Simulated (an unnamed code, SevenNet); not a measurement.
# Equilibrium volume per atom of TeO₂ (Pbca, No. 61): levels of theory against measurement

Reference value: 15.36 Å³/atom (measured, temperature not stated, not corrected to a static lattice, from a published cell, pressure not stated; literature value).

### Question
Put these levels in order of the equilibrium volume per atom that they give for TeO₂ (Pbca, No. 61), smallest first: LDA (unnamed code), PBE (unnamed code), SevenNet-l3i5, r²SCAN (unnamed code).

### Answer
LDA (14.30 Å³/atom), r²SCAN (15.93 Å³/atom), SevenNet-l3i5 (16.44 Å³/atom), PBE (16.76 Å³/atom)

Differences against the reference: SevenNet-l3i5 +7.0 %, LDA -6.9 %, PBE +9.1 %, r²SCAN +3.7 %.

The reference isn't brought to a static lattice, while the calculations are for one, so the differences are not the levels' errors alone. A static lattice is as a rule a little smaller than the measured one.  Cutoffs differ between the levels. The unnamed code's density-functional and Hartree–Fock values are scalar-relativistic unless marked +SOC, with PAW data made under PBE.

Machine-learned potentials (SevenNet-l3i5) are trained on DFT data: a solid inside that data is no test of them.

Differences are worked out from the printed values.
